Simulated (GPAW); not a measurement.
Band structure of AlB2 (P6/mmm, 3 atoms in the cell).

```xyz
3
Lattice="2.9893 0.0000 0.0000 -1.4947 2.5888 0.0000 0.0000 0.0000 3.2603" Properties=species:S:1:pos:R:3 pbc="T T T"
Al     0.0000     0.0000     0.0000
B      1.4947     0.8629     1.6301
B      0.0000     1.7259     1.6301
```

Level of theory: PBE, GPAW PAW datasets PBE (gpaw-data 1.0.1) (plane waves; GPAW).

Settings: mode = pw; ecut = 950 eV; xc = PBE; kpts = 17 17 13; mesh shift (steps) = 0 0 0; occupations.name = fermi-dirac; occupations.width = 0.05 eV; nbands = -11; convergence.forces = 0.001 eV/Å; symmetry.symmorphic = false; symmetry.tolerance = 0.0005; maxiter = 150; bandpath_npoints = 40.

The starting cell comes from a database of computed structures (which also holds hypothetical and non-ambient phases and stackings), without a prior relaxation at this level. Its lattice was rescaled by a random factor within 2.5 % of one.

Levels in eV from the Fermi level, bands 1 to 8:
| point | 1 | 2 | 3 | 4 | 5 | 6 | 7 | 8 |
|---|---|---|---|---|---|---|---|---|
| Γ | -15.95 | -5.30 | -1.65 | -1.65 | -0.72 | 3.41 | 3.41 | 7.05 |
| M | -11.44 | -11.23 | -4.73 | -1.51 | 1.01 | 1.32 | 3.30 | 4.00 |
| K | -10.06 | -10.06 | -9.46 | 0.21 | 0.21 | 4.20 | 4.20 | 5.17 |
| A | -13.89 | -11.47 | -0.99 | -0.99 | 4.51 | 4.51 | 6.49 | 9.36 |
| L | -9.72 | -9.68 | -7.03 | -5.16 | -4.04 | 3.75 | 4.83 | 4.86 |
| H | -8.46 | -8.46 | -8.24 | -5.31 | -5.31 | -1.60 | 9.01 | 11.19 |

Bands cross the Fermi level along this path, so the cell is metallic at this level.
